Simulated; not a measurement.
# SiS₂ (space group I-42d, No. 122)

```cif
data_S4Si2
_chemical_formula_sum 'Si2 S4'
_space_group_name_H-M_alt 'P 1'
_space_group_IT_number 1
_cell_length_a 5.91388
_cell_length_b 5.91388
_cell_length_c 5.91388
_cell_angle_alpha 122.914
_cell_angle_beta 122.914
_cell_angle_gamma 85.023
loop_
_space_group_symop_operation_xyz
  'x, y, z'
loop_
_atom_site_label
_atom_site_type_symbol
_atom_site_fract_x
_atom_site_fract_y
_atom_site_fract_z
_atom_site_occupancy
Si1 Si 0.75000 0.25000 0.50000 1
Si2 Si 0.00000 0.00000 0.00000 1
S1 S 0.08864 0.12500 0.46364 1
S2 S 0.87500 0.33864 0.96364 1
S3 S 0.66136 0.62500 0.53636 1
S4 S 0.37500 0.91136 0.03636 1
```

The values are results of plane-wave PAW DFT at the PBE level (unnamed code 420 eV), no spin-orbit coupling, earlier PAW set, not measurements. k-mesh 8×8×8 (Γ-centred); smearing 0.05 eV (Fermi–Dirac).

| Item | Result |
|---|---|
| Volume per atom | 23.21 Å³ |
| Density | 2.20 g/cm³ |
| Band gap | 3.27 eV, indirect, S → M–S (67 % along) |
| Total energy | -813.941 eV/atom (σ→0; compares only within this code and set-up) |

Gaps are Kohn–Sham eigenvalue differences; semilocal functionals usually give less than the measured gap. Whether these cells are dynamically stable was not tested.
